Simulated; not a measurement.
Response to strain in ZnGeP2

Take ZnGeP2 in the chalcopyrite structure (space group I-42d, No. 122) as the base.

```yaml
crystal:
  lattice:
    - [-2.68698, 2.68698, 5.31275]
    - [2.68698, -2.68698, 5.31275]
    - [2.68698, 2.68698, -5.31275]
  atoms:
    - { symbol: Zn, position: [0.00000, 0.00000, 0.00000] }
    - { symbol: Zn, position: [0.75000, 0.25000, 0.50000] }
    - { symbol: Ge, position: [0.50000, 0.50000, 0.00000] }
    - { symbol: Ge, position: [0.25000, 0.75000, 0.50000] }
    - { symbol: P, position: [0.87500, 0.87461, 0.49961] }
    - { symbol: P, position: [0.12539, 0.62500, 0.00039] }
    - { symbol: P, position: [0.37500, 0.37539, 0.50039] }
    - { symbol: P, position: [0.62461, 0.12500, 0.99961] }
```

Strains are applied to the cell and any free atomic positions relax.

Method: LDA/PAW, no SOC.

Notes on the quantities. pressure: mean of the normal stresses, compression positive.

```
isotropic strain (%)  pressure (GPa)
--------------------  --------------
-3                              10.0
-2.25                              ?
-1.5                             4.5
-0.75                            2.1
0                                0.0
```

Question: Fit P = P₀ − Bδ + Cδ² with δ = (1 + ε)³ − 1 to the rows shown and predict the withheld row.

Answer: Least squares on the printed values gives P₀ = 0.0 GPa, B = 87.9 GPa (at held cell shape), C = 306 GPa (largest residual 0.0 GPa); this predicts 7.1 GPa, and the run gives 7.1 GPa, in agreement.

No phonon test of stability was made.
